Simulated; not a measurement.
```xyz
4
Lattice="3.7510 0.0000 0.0000 0.0000 3.7510 0.0000 0.0000 0.0000 3.7510" Properties=species:S:1:pos:R:3 pbc="T T T"
W      0.0000     0.0000     0.0000
O      0.0000     0.0000     1.8755
O      1.8755     0.0000     0.0000
O      0.0000     1.8755     0.0000
```

The numbers are results of r2SCAN with spin-orbit coupling, rigid bands (plane waves, PAW), not measurements. Condition of this run: hydrostatic pressure 10 GPa (the target of the relaxation). Geometry: cell and atoms relaxed with r2SCAN, then loaded as said.

Predict the electron conductivity mass (n e² τ/σ) at 300 K, by direction if it differs.

0.29 mₑ.

What conductivity effective mass do dilute holes have at 300 K?

1.89 mₑ.

And the band gap?

0.81 eV at this level; semilocal functionals usually fall short of the measured gap.

Rigid bands, one relaxation time for all states, no polarons.

WO3 under load (space group Pm-3m) is not the form stable at room temperature and pressure; it is a metastable, high-pressure, high- or low-temperature or hypothetical form.
